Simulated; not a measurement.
Start of a relaxation of Ga(As,Sb) alloy cell Ga2AsSb (zinc blende start), prepared with a machine-learned potential:

```yaml
crystal:
  lattice:
    - [11.96832, -0.00028, 0.00005]
    - [-0.00028, 11.96804, 0.00004]
    - [0.00005, 0.00004, 11.96804]
  atoms:
    - { symbol: Ga, position: [0.48933, 0.99918, 0.00266] }
    - { symbol: Ga, position: [0.75440, 0.25516, 0.99537] }
    - { symbol: Ga, position: [0.75541, 0.00858, 0.25635] }
    - { symbol: Ga, position: [0.00160, 0.01264, 0.00064] }
    - { symbol: Ga, position: [0.24845, 0.24019, 0.00267] }
    - { symbol: Ga, position: [0.50497, 0.50317, 0.99541] }
    - { symbol: Ga, position: [0.74424, 0.74440, 0.00601] }
    - { symbol: Ga, position: [0.24828, 0.99946, 0.24793] }
    - { symbol: Ga, position: [0.49424, 0.24446, 0.25409] }
    - { symbol: Ga, position: [0.75080, 0.49942, 0.23882] }
    - { symbol: Ga, position: [0.49401, 0.00615, 0.49486] }
    - { symbol: Ga, position: [0.76170, 0.24974, 0.49925] }
    - { symbol: Ga, position: [0.76084, 0.99999, 0.75075] }
    - { symbol: Ga, position: [0.99514, 0.49358, 0.00686] }
    - { symbol: Ga, position: [0.26030, 0.75092, 0.00105] }
    - { symbol: Ga, position: [0.00143, 0.24971, 0.24918] }
    - { symbol: Ga, position: [0.24970, 0.49791, 0.26083] }
    - { symbol: Ga, position: [0.49391, 0.74507, 0.24349] }
    - { symbol: Ga, position: [0.99688, 0.99560, 0.49416] }
    - { symbol: Ga, position: [0.24765, 0.24970, 0.48973] }
    - { symbol: Ga, position: [0.49364, 0.50595, 0.49294] }
    - { symbol: Ga, position: [0.75573, 0.75546, 0.50516] }
    - { symbol: Ga, position: [0.25405, 0.00671, 0.75364] }
    - { symbol: Ga, position: [0.50098, 0.25100, 0.76034] }
    - { symbol: Ga, position: [0.74967, 0.48724, 0.74972] }
    - { symbol: Ga, position: [0.00749, 0.75638, 0.25710] }
    - { symbol: Ga, position: [0.00648, 0.49363, 0.50489] }
    - { symbol: Ga, position: [0.24332, 0.74532, 0.49425] }
    - { symbol: Ga, position: [0.99059, 0.24927, 0.74895] }
    - { symbol: Ga, position: [0.24839, 0.51033, 0.74985] }
    - { symbol: Ga, position: [0.49371, 0.74485, 0.75556] }
    - { symbol: Ga, position: [0.00121, 0.74966, 0.73971] }
    - { symbol: Sb, position: [0.62588, 0.12719, 0.12121] }
    - { symbol: As, position: [0.87550, 0.36857, 0.12670] }
    - { symbol: As, position: [0.88274, 0.12708, 0.37406] }
    - { symbol: As, position: [0.12510, 0.12518, 0.13106] }
    - { symbol: Sb, position: [0.37487, 0.37688, 0.12332] }
    - { symbol: As, position: [0.62022, 0.62316, 0.12508] }
    - { symbol: Sb, position: [0.87715, 0.87800, 0.12512] }
    - { symbol: As, position: [0.36827, 0.12235, 0.37034] }
    - { symbol: Sb, position: [0.62767, 0.37492, 0.37371] }
    - { symbol: Sb, position: [0.87815, 0.62103, 0.37679] }
    - { symbol: Sb, position: [0.62801, 0.12674, 0.62689] }
    - { symbol: As, position: [0.87762, 0.37573, 0.62417] }
    - { symbol: As, position: [0.87384, 0.12878, 0.87621] }
    - { symbol: Sb, position: [0.12902, 0.62477, 0.12681] }
    - { symbol: As, position: [0.37286, 0.87579, 0.12959] }
    - { symbol: As, position: [0.12080, 0.37321, 0.37330] }
    - { symbol: As, position: [0.37167, 0.62910, 0.37364] }
    - { symbol: Sb, position: [0.62247, 0.87296, 0.37140] }
    - { symbol: Sb, position: [0.12131, 0.12458, 0.62101] }
    - { symbol: Sb, position: [0.37263, 0.37511, 0.62577] }
    - { symbol: Sb, position: [0.62571, 0.62266, 0.62697] }
    - { symbol: As, position: [0.87897, 0.87806, 0.62276] }
    - { symbol: As, position: [0.37482, 0.12519, 0.87758] }
    - { symbol: As, position: [0.62627, 0.37531, 0.87930] }
    - { symbol: Sb, position: [0.87432, 0.62281, 0.87247] }
    - { symbol: As, position: [0.12881, 0.87871, 0.37596] }
    - { symbol: As, position: [0.12524, 0.62470, 0.62051] }
    - { symbol: Sb, position: [0.37059, 0.87236, 0.62224] }
    - { symbol: Sb, position: [0.12493, 0.37290, 0.87409] }
    - { symbol: As, position: [0.37687, 0.62312, 0.87777] }
    - { symbol: Sb, position: [0.62383, 0.87696, 0.87586] }
    - { symbol: Sb, position: [0.12530, 0.87529, 0.87611] }
```

Computed with PBE (plane waves to 420 eV, PAW). No spin–orbit coupling. Its k-point mesh 2×2×2 shifted by 0.5, 0.5, 0.5, Fermi–Dirac width 0.01 eV.

Held fixed: nothing of the cell; free forces relaxed under 0.03 eV/Å.

### Question
What does it relax into, and how much energy is released?

### Answer
The energy falls by 0.175 eV, and the end has space group P1.

```yaml
crystal:
  lattice:
    - [11.96499, 0.00105, 0.00174]
    - [0.00105, 11.96050, -0.00158]
    - [0.00174, -0.00158, 11.96510]
  atoms:
    - { symbol: Ga, position: [0.48957, 0.99894, 0.00287] }
    - { symbol: Ga, position: [0.75403, 0.25501, 0.99495] }
    - { symbol: Ga, position: [0.75648, 0.00934, 0.25677] }
    - { symbol: Ga, position: [0.99992, 0.01277, 0.99958] }
    - { symbol: Ga, position: [0.24858, 0.23982, 0.00199] }
    - { symbol: Ga, position: [0.50526, 0.50278, 0.99372] }
    - { symbol: Ga, position: [0.74367, 0.74486, 0.00729] }
    - { symbol: Ga, position: [0.24724, 0.99773, 0.24879] }
    - { symbol: Ga, position: [0.49361, 0.24293, 0.25588] }
    - { symbol: Ga, position: [0.74925, 0.49921, 0.23723] }
    - { symbol: Ga, position: [0.49214, 0.00648, 0.49413] }
    - { symbol: Ga, position: [0.76388, 0.25165, 0.49915] }
    - { symbol: Ga, position: [0.76264, 0.99863, 0.75113] }
    - { symbol: Ga, position: [0.99562, 0.49398, 0.00837] }
    - { symbol: Ga, position: [0.26049, 0.74907, 0.00066] }
    - { symbol: Ga, position: [0.00150, 0.25066, 0.24978] }
    - { symbol: Ga, position: [0.24841, 0.49779, 0.26182] }
    - { symbol: Ga, position: [0.49389, 0.74442, 0.24362] }
    - { symbol: Ga, position: [0.99818, 0.99434, 0.49344] }
    - { symbol: Ga, position: [0.24758, 0.24943, 0.48865] }
    - { symbol: Ga, position: [0.49471, 0.50839, 0.49161] }
    - { symbol: Ga, position: [0.75508, 0.75603, 0.50755] }
    - { symbol: Ga, position: [0.25663, 0.00912, 0.75491] }
    - { symbol: Ga, position: [0.50086, 0.25097, 0.76345] }
    - { symbol: Ga, position: [0.74923, 0.48497, 0.74696] }
    - { symbol: Ga, position: [0.00818, 0.75795, 0.25575] }
    - { symbol: Ga, position: [0.00592, 0.49186, 0.50610] }
    - { symbol: Ga, position: [0.24281, 0.74600, 0.49330] }
    - { symbol: Ga, position: [0.98963, 0.25007, 0.74843] }
    - { symbol: Ga, position: [0.24823, 0.51225, 0.75077] }
    - { symbol: Ga, position: [0.49453, 0.74410, 0.75496] }
    - { symbol: Ga, position: [0.00166, 0.74973, 0.73799] }
    - { symbol: Sb, position: [0.62500, 0.12652, 0.12410] }
    - { symbol: As, position: [0.87470, 0.37115, 0.12485] }
    - { symbol: As, position: [0.88196, 0.12720, 0.37571] }
    - { symbol: As, position: [0.12448, 0.12491, 0.12772] }
    - { symbol: Sb, position: [0.37462, 0.37476, 0.12580] }
    - { symbol: As, position: [0.62086, 0.62240, 0.12267] }
    - { symbol: Sb, position: [0.87653, 0.87889, 0.12681] }
    - { symbol: As, position: [0.36800, 0.12288, 0.37111] }
    - { symbol: Sb, position: [0.62633, 0.37449, 0.37317] }
    - { symbol: Sb, position: [0.87816, 0.62354, 0.37587] }
    - { symbol: Sb, position: [0.62856, 0.12676, 0.62622] }
    - { symbol: As, position: [0.87764, 0.37273, 0.62465] }
    - { symbol: As, position: [0.87515, 0.12907, 0.87460] }
    - { symbol: Sb, position: [0.12809, 0.62481, 0.12870] }
    - { symbol: As, position: [0.37260, 0.87416, 0.12637] }
    - { symbol: As, position: [0.12328, 0.37305, 0.37531] }
    - { symbol: As, position: [0.37017, 0.62705, 0.37229] }
    - { symbol: Sb, position: [0.62374, 0.87563, 0.37337] }
    - { symbol: Sb, position: [0.12237, 0.12515, 0.62241] }
    - { symbol: Sb, position: [0.37369, 0.37697, 0.62449] }
    - { symbol: Sb, position: [0.62518, 0.62280, 0.62636] }
    - { symbol: As, position: [0.87992, 0.87696, 0.62286] }
    - { symbol: As, position: [0.37563, 0.12574, 0.88052] }
    - { symbol: As, position: [0.62731, 0.37474, 0.87662] }
    - { symbol: Sb, position: [0.87316, 0.62097, 0.87308] }
    - { symbol: As, position: [0.12692, 0.87683, 0.37500] }
    - { symbol: As, position: [0.12490, 0.62456, 0.62072] }
    - { symbol: Sb, position: [0.37131, 0.87360, 0.62378] }
    - { symbol: Sb, position: [0.12327, 0.37342, 0.87514] }
    - { symbol: As, position: [0.37643, 0.62459, 0.87671] }
    - { symbol: Sb, position: [0.62345, 0.87512, 0.87665] }
    - { symbol: Sb, position: [0.12718, 0.87725, 0.87474] }
```
